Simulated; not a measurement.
Start of a relaxation of tetragonal HfO2 (1 0 1) on zinc-blende GaAs (1 1 1) (film strained to the substrate, faces as cut, which leaves the film short of oxygen: Hf16O28 in place of Hf16O32), prepared with a machine-learned potential:

```yaml
crystal:
  lattice:
    - [7.03696, 0.00000, 0.27505]
    - [-3.51848, 6.09419, -0.20892]
    - [-1.40453, -0.95966, 25.91370]
  atoms:
    - { symbol: As, position: [0.90472, 0.66876, 0.07646] }
    - { symbol: As, position: [0.63552, 0.99714, 0.00865] }
    - { symbol: As, position: [0.21383, 0.30982, 0.07730] }
    - { symbol: As, position: [0.16606, 0.72240, 0.21022] }
    - { symbol: As, position: [0.83241, 0.06029, 0.20279] }
    - { symbol: As, position: [0.50946, 0.40560, 0.21092] }
    - { symbol: As, position: [0.51401, 0.77854, 0.33570] }
    - { symbol: As, position: [0.17530, 0.09894, 0.33879] }
    - { symbol: As, position: [0.83633, 0.42632, 0.33684] }
    - { symbol: As, position: [0.83135, 0.80457, 0.46927] }
    - { symbol: As, position: [0.53096, 0.15233, 0.48264] }
    - { symbol: As, position: [0.19765, 0.47881, 0.46409] }
    - { symbol: Ga, position: [0.30237, 0.00486, 0.08954] }
    - { symbol: Ga, position: [0.85293, 0.30190, 0.08566] }
    - { symbol: Ga, position: [0.55141, 0.64673, 0.06396] }
    - { symbol: Ga, position: [0.48741, 0.05764, 0.17797] }
    - { symbol: Ga, position: [0.17761, 0.38991, 0.17551] }
    - { symbol: Ga, position: [0.83813, 0.71905, 0.17352] }
    - { symbol: Ga, position: [0.84252, 0.09358, 0.30051] }
    - { symbol: Ga, position: [0.50089, 0.42912, 0.30630] }
    - { symbol: Ga, position: [0.16674, 0.75895, 0.30497] }
    - { symbol: Ga, position: [0.18531, 0.13768, 0.43328] }
    - { symbol: Ga, position: [0.85546, 0.46544, 0.43078] }
    - { symbol: Ga, position: [0.50695, 0.80592, 0.42959] }
    - { symbol: Hf, position: [0.30728, 0.04871, 0.57086] }
    - { symbol: Hf, position: [0.22352, 0.51576, 0.57056] }
    - { symbol: Hf, position: [0.78526, 0.01917, 0.55557] }
    - { symbol: Hf, position: [0.77471, 0.54742, 0.55421] }
    - { symbol: O, position: [0.11986, 0.18583, 0.56156] }
    - { symbol: O, position: [0.10883, 0.72421, 0.55691] }
    - { symbol: O, position: [0.81821, 0.80556, 0.59857] }
    - { symbol: O, position: [0.87420, 0.33596, 0.57958] }
    - { symbol: Hf, position: [0.96725, 0.90028, 0.69358] }
    - { symbol: Hf, position: [0.99202, 0.40542, 0.70194] }
    - { symbol: Hf, position: [0.48907, 0.90499, 0.67882] }
    - { symbol: Hf, position: [0.50141, 0.40178, 0.68156] }
    - { symbol: O, position: [0.84856, 0.09476, 0.67075] }
    - { symbol: O, position: [0.85588, 0.57707, 0.67605] }
    - { symbol: O, position: [0.51128, 0.37988, 0.60303] }
    - { symbol: O, position: [0.49753, 0.90191, 0.59826] }
    - { symbol: O, position: [0.61313, 0.72031, 0.70742] }
    - { symbol: O, position: [0.60814, 0.21129, 0.71508] }
    - { symbol: O, position: [0.25531, 0.02206, 0.65215] }
    - { symbol: O, position: [0.24923, 0.53538, 0.64967] }
    - { symbol: Hf, position: [0.72413, 0.78252, 0.82542] }
    - { symbol: Hf, position: [0.69959, 0.28063, 0.82553] }
    - { symbol: Hf, position: [0.23512, 0.78027, 0.80963] }
    - { symbol: Hf, position: [0.21346, 0.27997, 0.80626] }
    - { symbol: O, position: [0.58805, 0.95948, 0.80200] }
    - { symbol: O, position: [0.58254, 0.46824, 0.79486] }
    - { symbol: O, position: [0.22100, 0.28092, 0.72682] }
    - { symbol: O, position: [0.23284, 0.76047, 0.73186] }
    - { symbol: O, position: [0.34746, 0.59018, 0.84339] }
    - { symbol: O, position: [0.34486, 0.10073, 0.83121] }
    - { symbol: O, position: [0.97637, 0.91815, 0.77421] }
    - { symbol: O, position: [0.98338, 0.40028, 0.78137] }
    - { symbol: Hf, position: [0.40602, 0.65127, 0.93894] }
    - { symbol: Hf, position: [0.41704, 0.13851, 0.95246] }
    - { symbol: Hf, position: [0.94321, 0.65952, 0.93118] }
    - { symbol: Hf, position: [0.95300, 0.15679, 0.93914] }
    - { symbol: O, position: [0.30058, 0.84929, 0.90985] }
    - { symbol: O, position: [0.31794, 0.33726, 0.92594] }
    - { symbol: O, position: [0.95484, 0.14516, 0.85901] }
    - { symbol: O, position: [0.94428, 0.64980, 0.85193] }
    - { symbol: O, position: [0.07225, 0.48277, 0.95791] }
    - { symbol: O, position: [0.07757, 0.96772, 0.96406] }
    - { symbol: O, position: [0.71265, 0.76914, 0.90599] }
    - { symbol: O, position: [0.69127, 0.30099, 0.90519] }
```

These are PBE (plane waves to 420 eV, PAW) values and carry that method's errors. Scalar-relativistic, without spin–orbit coupling; the runs are not spin-polarised. Its k-point mesh 4×4×1, Fermi–Dirac width 0.05 eV.

Held fixed: cell quantities a, b, gamma; free forces relaxed under 0.04 eV/Å.

Task: What does it relax into, and how much energy is released?

Result: The energy falls by 2.904 eV, and the end has space group P1.

```yaml
crystal:
  lattice:
    - [7.02285, 0.00342, 0.52343]
    - [-3.51001, 6.09213, -0.35812]
    - [-0.49881, -1.06289, 26.20254]
  atoms:
    - { symbol: As, position: [0.92007, 0.66718, 0.08254] }
    - { symbol: As, position: [0.58511, 0.03137, 0.01855] }
    - { symbol: As, position: [0.24058, 0.32769, 0.07484] }
    - { symbol: As, position: [0.24581, 0.74709, 0.20518] }
    - { symbol: As, position: [0.90453, 0.07877, 0.20721] }
    - { symbol: As, position: [0.57175, 0.41190, 0.21078] }
    - { symbol: As, position: [0.56548, 0.77921, 0.33362] }
    - { symbol: As, position: [0.23120, 0.09749, 0.33511] }
    - { symbol: As, position: [0.89340, 0.43551, 0.33479] }
    - { symbol: As, position: [0.86950, 0.79076, 0.46300] }
    - { symbol: As, position: [0.54853, 0.13045, 0.47622] }
    - { symbol: As, position: [0.23192, 0.46084, 0.46152] }
    - { symbol: Ga, position: [0.30398, 0.00925, 0.09251] }
    - { symbol: Ga, position: [0.84908, 0.27626, 0.09174] }
    - { symbol: Ga, position: [0.59910, 0.59293, 0.03220] }
    - { symbol: Ga, position: [0.58090, 0.08640, 0.16921] }
    - { symbol: Ga, position: [0.24895, 0.40334, 0.17494] }
    - { symbol: Ga, position: [0.90195, 0.73421, 0.17745] }
    - { symbol: Ga, position: [0.90601, 0.09935, 0.30204] }
    - { symbol: Ga, position: [0.56145, 0.43055, 0.30511] }
    - { symbol: Ga, position: [0.23206, 0.75936, 0.30037] }
    - { symbol: Ga, position: [0.22058, 0.11309, 0.42992] }
    - { symbol: Ga, position: [0.89691, 0.44490, 0.42969] }
    - { symbol: Ga, position: [0.54779, 0.78595, 0.42762] }
    - { symbol: Hf, position: [0.26517, 0.01194, 0.57631] }
    - { symbol: Hf, position: [0.25531, 0.50882, 0.56870] }
    - { symbol: Hf, position: [0.78952, 0.00060, 0.55105] }
    - { symbol: Hf, position: [0.78627, 0.52816, 0.55055] }
    - { symbol: O, position: [0.13816, 0.18143, 0.55095] }
    - { symbol: O, position: [0.13697, 0.70218, 0.54838] }
    - { symbol: O, position: [0.87769, 0.82013, 0.59034] }
    - { symbol: O, position: [0.88289, 0.31980, 0.57409] }
    - { symbol: Hf, position: [0.95878, 0.89285, 0.70097] }
    - { symbol: Hf, position: [0.96857, 0.39638, 0.70193] }
    - { symbol: Hf, position: [0.48497, 0.89821, 0.67847] }
    - { symbol: Hf, position: [0.48735, 0.39778, 0.67889] }
    - { symbol: O, position: [0.84689, 0.08043, 0.67230] }
    - { symbol: O, position: [0.84823, 0.57599, 0.67339] }
    - { symbol: O, position: [0.50959, 0.37317, 0.59962] }
    - { symbol: O, position: [0.50377, 0.89301, 0.59831] }
    - { symbol: O, position: [0.59970, 0.71449, 0.70856] }
    - { symbol: O, position: [0.59840, 0.21278, 0.70974] }
    - { symbol: O, position: [0.24747, 0.02048, 0.65359] }
    - { symbol: O, position: [0.24573, 0.52186, 0.65004] }
    - { symbol: Hf, position: [0.66687, 0.78147, 0.82991] }
    - { symbol: Hf, position: [0.66396, 0.28252, 0.83077] }
    - { symbol: Hf, position: [0.18970, 0.78624, 0.80831] }
    - { symbol: Hf, position: [0.18594, 0.28610, 0.80759] }
    - { symbol: O, position: [0.55110, 0.96595, 0.80157] }
    - { symbol: O, position: [0.55067, 0.46626, 0.80017] }
    - { symbol: O, position: [0.20445, 0.27551, 0.72931] }
    - { symbol: O, position: [0.20647, 0.76923, 0.73020] }
    - { symbol: O, position: [0.30317, 0.60118, 0.83845] }
    - { symbol: O, position: [0.30252, 0.10335, 0.83667] }
    - { symbol: O, position: [0.94611, 0.90991, 0.77975] }
    - { symbol: O, position: [0.94689, 0.40608, 0.78100] }
    - { symbol: Hf, position: [0.36419, 0.67118, 0.95495] }
    - { symbol: Hf, position: [0.36116, 0.16071, 0.95964] }
    - { symbol: Hf, position: [0.88951, 0.67203, 0.93583] }
    - { symbol: Hf, position: [0.89965, 0.17776, 0.93778] }
    - { symbol: O, position: [0.25747, 0.85852, 0.92357] }
    - { symbol: O, position: [0.25771, 0.35226, 0.92918] }
    - { symbol: O, position: [0.90412, 0.15925, 0.85941] }
    - { symbol: O, position: [0.90269, 0.65786, 0.85764] }
    - { symbol: O, position: [0.01227, 0.49612, 0.96511] }
    - { symbol: O, position: [0.00680, 0.98550, 0.96626] }
    - { symbol: O, position: [0.64902, 0.79120, 0.90936] }
    - { symbol: O, position: [0.64495, 0.30160, 0.91080] }
```
